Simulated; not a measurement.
One system, several functionals: GaN (wurtzite), prismatic {10-10} plane, cut in the gap of 0.93 Å between GaN and GaN layers, slip along 1/3<11-23>

Plane waves (420 eV; r2SCAN 500 eV), PAW. Every level runs on PBE's geometry and lattice, references too; where a level's own lattice differs, its energies carry a bias. One fault in a tilted cell, atoms relaxed along the normal alone, height held. The relaxation kept the symmetry of its start, so a lower minimum of less symmetry isn't excluded. Γ-centred 8×5×2 mesh, Fermi-Dirac smearing of 0.05 eV. Scalar-relativistic, no spin-orbit coupling.

| level | highest fault energy of the shifts 1/6, 1/3, 1/2 and 2/3 (J/m²) | pressure of the bulk reference at PBE's lattice (GPa) | cost of a single point against PBEsol's (rough) |
|---|---|---|---|
| LDA | ___ | -11.0 | 0.9 |
| PBEsol | ___ | ___ | 1 |
| PBE | 7.50 | 0.0 | like PBEsol |
| r2SCAN | 7.98 | -6.1 | 2 |

### Question
Fill in the missing entries.

### Answer

- LDA, highest fault energy of the shifts 1/6, 1/3, 1/2 and 2/3 (J/m²): 6.95
- PBEsol, highest fault energy of the shifts 1/6, 1/3, 1/2 and 2/3 (J/m²): 7.19
- PBEsol, pressure of the bulk reference at PBE's lattice (GPa): -5.9
